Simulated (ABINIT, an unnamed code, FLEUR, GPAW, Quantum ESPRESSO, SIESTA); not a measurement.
## Code comparison for CaPdF6 (R-3, 8 atoms in the cell)

Self-consistent single point.

```
CELL_PARAMETERS angstrom
      2.57050     1.48408     4.89179
     -2.57050     1.48408     4.89179
      0.00000    -2.96816     4.89179
ATOMIC_POSITIONS crystal
  Ca 0.50000 0.50000 0.50000
  Pd 0.00000 0.00000 0.00000
  F  0.38449 0.06381 0.78174
  F  0.61551 0.93619 0.21826
  F  0.78174 0.38449 0.06381
  F  0.21826 0.61551 0.93619
  F  0.06381 0.78174 0.38449
  F  0.93619 0.21826 0.61551
```

Shared settings, as the unnamed code writes them: kpoints.mp_grid.grid = 1 1 1; scf.occupations.method = fermi_dirac; scf.occupations.width = 0.05 eV. Potentials and cutoffs stand in the table.

```json
[
 {"code": "Quantum ESPRESSO", "model": "PBEsol, PseudoDojo standard norm-conserving (PBESOL) pseudopotentials", "pressure (GPa)": "0.52", "largest force (eV/Å)": "0.255", "cutoff": "85 Ry"},
 {"code": "GPAW", "model": "PBEsol, GPAW PAW datasets PBEsol (made by gpaw-setup)", "pressure (GPa)": "–", "largest force (eV/Å)": "0.191", "cutoff": "900 eV"},
 {"code": "FLEUR", "model": "PBEsol, all-electron FLAPW (FLEUR), scalar-relativistic valence", "pressure (GPa)": "–", "largest force (eV/Å)": "0.477", "cutoff": "Kmax 4.7 1/bohr"},
 {"code": "unnamed code", "model": "PBEsol, PAW files made with PBE", "pressure (GPa)": "0.21", "largest force (eV/Å)": "0.274", "cutoff": "default"},
 {"code": "SIESTA", "model": "GGA PBEsol, numerical atomic orbitals DZP, PseudoDojo PBEsol standard norm-conserving potentials (rewritten from UPF to PSML)", "pressure (GPa)": "-0.49", "largest force (eV/Å)": "0.409", "cutoff": "grid 400 Ry"},
 {"code": "ABINIT", "model": "PBEsol, PAW (JTH v2.0 PBE PAW, files made for PBE)", "pressure (GPa)": "-0.29", "largest force (eV/Å)": "0.348", "cutoff": "24 Ha"}
]
```

A dash marks a value that a program does not give, or that is left out as unsure.

The spread over the programs that give each value: pressure within 1.01 GPa; largest force within 0.286 eV/Å.

SIESTA uses small atom-centred bases, whose incompleteness enters pressures, forces and empty levels differently from a plane-wave cutoff. FLEUR treats all electrons, but the usual bases taken here (sphere radii, linearisation, local orbitals, empty states) were not tested for convergence, so the values are no reference for the others. The unnamed code's pressure is given at a fixed set of plane waves, as the other plane-wave codes print theirs; with its correction for the finite basis it is 0.58 GPa (the shift of 0.38 GPa shows how far the cutoff is from converged). The pressure of GPAW is left out: its cutoff lies under the one at which its stress was checked. In the force vectors, GPAW (by 0.100), FLEUR (by 0.247), SIESTA (by 0.411) and ABINIT (by 0.092) lie more than 0.08 eV/Å from the median of the plane-wave programs.

On the base mesh (4 4 4) the same programs gave: the unnamed code pressure -0.80 GPa, gap on the mesh 2.135 eV; Quantum ESPRESSO pressure -0.43 GPa; ABINIT pressure -1.25 GPa; SIESTA pressure -1.04 GPa.

The values differ from the base mesh's, so the mesh still matters here: the table compares the programs at equal settings.

The starting cell comes from a database of computed structures (which also holds hypothetical and non-ambient phases and stackings), without a prior relaxation at this level.

Left out of this page: CP2K (on another mesh).

Keys are those of the unnamed code.
